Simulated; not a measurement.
# Amorphous germanium (Ge$_{40}$)

The cell was made by melting and quenching with the CHGNet potential and then relaxed with DFT. The hot cell started wider than the set density and was brought back towards it in steps. It is the lowest in DFT energy of 4 quenches. It is a model cell: composition and starting density were chosen by hand, and all elements were melted together. No dispersion term was used. It was annealed in between by ab initio MD, 121 steps of 2.0 fs from 770 K. Cycles of charging and discharging annealed it further.

Calculation: PBE, scalar-relativistic without spin-orbit coupling (plane waves to 420 eV, PAW). Geometry, pressure, stress and energy are those of the PBE run. Its sampling: a 2×2×2 Γ-centred mesh; Fermi-Dirac width 0.05 eV; no spin polarisation. The levels at the Fermi energy are partly filled. A closed spacing in one fast-quenched cell at PBE doesn't show the material to be a metal.

The number of atoms in the cell is 40 and the density (held, not predicted) comes out as 5.29 g/cm³. The volume per atom is 22.78 Å³. The pressure on a 2×2×2 Γ-centred mesh comes out as -0.28 GPa. The largest force and stress component on that mesh (the relaxation ran on one k-point at (1/4, 1/4, 1/4)) is 0.37 eV/Å and 1.1 GPa. The energy relative to germanium (lowest mix at this level among the phases computed, not always the ambient ones) comes out as 23.7 kJ/mol of atoms and the gap on a 2×2×2 Γ-centred mesh (PBE) is within the smearing (under twice its width).

Bonds are counted up to Ge-Ge 2.85 Å.

- Mean coordination of Ge = 4.20 (2 with 3, 28 with 4, 10 with 5)
- Mean Ge-Ge bond = 2.604 Å (spread 0.089 Å, 84 counted)
- Bond angle at Ge = mean 106.4°, spread 19.3°

Its density started from a set value of 5.29 g/cm³. The simulated quench (nominally 32 K/ps over its main leg) is rapid and tends to freeze in more defects than a deposited or slowly cooled glass has. One small periodic cell is one sample of the glass; other quenches scatter about these values. The volume was held where the preparation left it, at a PBE pressure of -0.3 GPa (tension). Stress components on the final sampling reach 1.1 GPa. On a 2×2×2 Γ-centred mesh force components of up to 0.37 eV/Å stay, since the relaxation ran on one k-point at (1/4, 1/4, 1/4). Cycles of charging lowered its energy after that relaxation.
